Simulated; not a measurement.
Lattice constant a of insulating or semiconducting compounds of the antifluorite structure type: PBEsol against PBE

unnamed code (plane waves, PAW); cells keep the symmetry of their structure type. The program is a plane-wave DFT code; potentials: the later of its two PAW sets. Static lattice, each level relaxed to under 0.1 GPa.

Here x stands for PBE a and y for PBEsol less PBE.

```
solid  PBE a (Å)  PBEsol less PBE (Å)
-----  ---------  -------------------
Be2C       4.328               -0.018
Li2O       4.626               -0.046
Li2S       5.706               -0.051
Li2Se      6.006               -0.061
Na2S       6.568               -0.067
Mg2Sn      6.817               -0.071
K2S        7.462                    ?
```

Fit y of the 6 rows that show it with a straight line. With u = x - 5.7, the rows have u = -1.3720, -1.0740, 0.0060, 0.3060, 0.8680, 1.1170. Means: u -0.024833, y -0.0523. About the means, the sum of products is -0.090133 and the sum of squares of u is 5.1269; the slope is their ratio. Least squares gives y = -0.0528 - 0.01758·u. Residuals (row less fit): 0.0107, -0.0121, 0.0019, -0.0028, 0.0011, 0.0014; standard error 0.0083 (degrees of freedom: 4). The slope is -0.0176 with a standard error of 0.0037.

Task: What does the fit predict for y at x = 7.462, and how far is the calculated value from it?

Result: u = 1.7620, so y = -0.0528 - 0.01758 × 1.7620 = -0.0838 Å. The calculation gives -0.126 Å, 0.0422 Å below the prediction (39.1 % of the range of y in the table). The row lies outside the fitted rows, so this is an extrapolation. From the scatter of the fitted rows alone, a prediction at this place has a standard error of 0.0111 Å, so the miss is 3.8 times that.

The rows are a random draw from the solids of this series computed here; series whose standard error about the line passes 12 to 30 % of the range of y, or with no trend, aren't shown in this form.
